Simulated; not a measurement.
Where the default PAW files enter, the runs use the earlier of the program's two default sets.

Tunnelling through a barrier is set by its complex band structure: the current falls as exp(−2κd) with the smallest κ.

Data:

```
CELL_PARAMETERS angstrom
      3.66932     0.00000     0.00000
      0.00000     5.81026     0.00000
      1.83466     0.00000     3.17773
ATOMIC_POSITIONS crystal
  Sn 0.00000 0.00000 0.00000
  S  0.33333 0.74556 0.33333
  S  0.66667 0.25444 0.66667
```

Space group of this cell: P-3m1, CdI2 type. The cell was relaxed by PBE-D3(BJ).

Transport runs along the normal of the first two printed cell vectors, the (100) plane of the conventional cell.

No gap correction and no spin-orbit coupling; mid-gap is the computed energy nearest the middle.

**Question.** State the band gap and the smallest decay constant κ at mid-gap according to the program with r2SCAN.

**Answer.** Gap 1.59 eV on a 10×6×10 mesh; κ = 0.190 1/Å, at the zone centre.
